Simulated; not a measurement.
Base system: Nb$_{2}$AlC (space group P6_3/mmc, No. 194; a = 3.093 Å, c = 13.847 Å; a cell from a computed database, its experimental status unchecked).

Computed with PBEsol (PAW; 420 eV plane waves; no SOC).

One change was made to it. Results:

The volume per atom drops by 1.314 Å³ to 13.02 Å³; the c/a ratio is still 4.477; the band gap is still zero.

**Question.** Which change produced these results?
A) C → Pb
B) Nb → Si
C) Nb → Mo

**Answer.** C, Nb → Mo. For comparison, the volume per atom in the other runs: Nb → Si gives 11.83 Å³; C → Pb gives 18.99 Å³.

Whether these cells are dynamically stable was not tested. As relaxed here, AlMo2C, AlSi2C and Nb2AlPb are hypothetical phases, not in the database extracts checked. All final runs are without spin polarisation. Nb2AlPb changed shape or symmetry markedly on relaxing and may have left the parent's structure type. Nb2AlPb has a high density of states at the Fermi level and may be magnetic at this level.
